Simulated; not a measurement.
System: ZnSnP2 (model structure, started from the chalcopyrite type, I-42d, No. 122, 8 atoms in the cell). Method: PBEsol (PAW).

Settings: plane-wave cutoff 520 eV, 8×8×8 k mesh, Fermi–Dirac smearing 0.01 eV, scalar-relativistic PAW data made under PBE.

Cell (relaxed at this level):

SnZnP₂ is modelled in the tetragonal space group I-42d (No. 122), the chalcopyrite structure, Pearson symbol tI16. Cell: a = 5.6213 Å, b = 5.6213 Å, c = 11.2834 Å, α = 90.00°, β = 90.00°, γ = 90.00°. Zn on 4a is coordinated by 4 P at 2.360 Å (tetrahedral). Sn on 4b has 4 P at 2.519 Å (tetrahedral). P on 8d has 2 Zn at 2.360 Å and 2 Sn at 2.519 Å (tetrahedral). (Neighbours: up to the widest gap in distance over summed covalent radii, below 1.35, at either atom; cation-cation and far metal-metal contacts left out.)
(The calculation used a cell of 8 atoms; values per cell refer to that cell.)

Task: Give the computed band gap and bulk modulus B0.

Result: 
- band gap = 0.79 eV (on the SCF k mesh)
- bulk modulus B0 = 73.2 GPa

Note: the bulk modulus is −V dP/dV from two relaxed cells at ±2 % in volume; the relaxation could raise the start's symmetry but not lower it, so the cell can be a saddle point.

Spin–orbit coupling is not included.

Computed values are for the static lattice.

A model structure was made by putting elements into a prototype or built by hand; it is no filed structure, need not be a known phase, and can be a saddle point held by its symmetry.

The program is a quantum-chemistry and plane-wave code.
